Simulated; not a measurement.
Short convergence ladders for YAl₂ (Fd-3m, 6 atoms in the cell)

```
CELL_PARAMETERS angstrom
      0.00000     3.91266     3.91266
      3.91266     0.00000     3.91266
      3.91266     3.91266     0.00000
ATOMIC_POSITIONS crystal
  Y  0.75000 0.75000 0.75000
  Y  0.50000 0.50000 0.50000
  Al 0.12500 0.62500 0.12500
  Al 0.12500 0.12500 0.12500
  Al 0.62500 0.12500 0.12500
  Al 0.12500 0.12500 0.62500
```

Base method: LDA (PW92), default PAW files made with PBE (plane waves).

Base settings: basis.ecutwfc = 30.9 Ry; kpoints.mp_grid.grid = 7 7 7; hamiltonian.xc = lda; hamiltonian.pseudopotentials = {kind: paw} (the program's default PAW files); scf.occupations.method = fermi_dirac; scf.occupations.width = 0.0073 Ry.

Core times come from one kind of shared machine, to one figure; runs under 30 s give none.

**Zone-centre phonons against the cutoff**

In this ladder: phonons.method = dfpt.

The mesh stays at the base's, so the ladder's end is converged at best in this setting alone.

Frequencies are those of the unrelaxed cell, without the LO-TO term of polar crystals.

Only quantities that move along the ladder and can be compared are tabulated.

```tsv
basis.ecutwfc	highest zone-centre frequency (cm⁻¹)	lowest optical frequency (cm⁻¹)	core time / last (rough)
15.4 Ry	379.7	152.8	0.2
18.4 Ry	361.2	148.6	0.3
21.7 Ry	386.2	148.5	0.4
26.1 Ry	379.0	149.1	0.5
30.9 Ry	377.4	149.1	0.5
37.1 Ry	377.6	149.0	0.8
46.3 Ry	377.5	149.0	1
```

Coarsest basis.ecutwfc that holds the lowest optical frequency within 1 cm⁻¹ of the last step, with all finer ones: 18.4 Ry, at about 0.3 of the last step's time; the step before is off by 3.8 cm⁻¹.

Coarsest basis.ecutwfc that holds the highest zone-centre frequency within 1 cm⁻¹ of the last step, with all finer ones: 30.9 Ry; the step before is off by 1.5 cm⁻¹.

**The force threshold of a relaxation**

On YAl2 (R3m, 6 atoms in the cell): one atom moved by 0.15 angstrom.

In this ladder: relax = atoms.

The mesh stays at the base's, so the ladder's end is converged at best in this setting alone.

Only quantities that move along the ladder and can be compared are tabulated.

| relax.f_tol | largest force left (eV/Å) | relaxation steps |
|---|---|---|
| 0.2 eV/Å | 0.0090 | 3 |
| 0.1 eV/Å | 0.0090 | 3 |
| 0.05 eV/Å | 0.0090 | 4 |
| 0.03 eV/Å | 0.0090 | 4 |
| 0.02 eV/Å | 0.0090 | 4 |
| 0.01 eV/Å | 0.0090 | 4 |
| 0.005 eV/Å | 0.0001 | 5 |
| 0.002 eV/Å | 0.0001 | 5 |
| 0.001 eV/Å | 0.0001 | 6 |

Coarsest relax.f_tol that holds the largest force left within 0.005 eV/Å of the last step, with all finer ones: 0.005 eV/Å; the step before is off by 0.0089 eV/Å.

On the base run: the starting cell comes from a database of computed structures (which also holds hypothetical and non-ambient phases and stackings), without a prior relaxation at this level. Its lattice was rescaled by up to half a per cent.

Keys are those of the program.
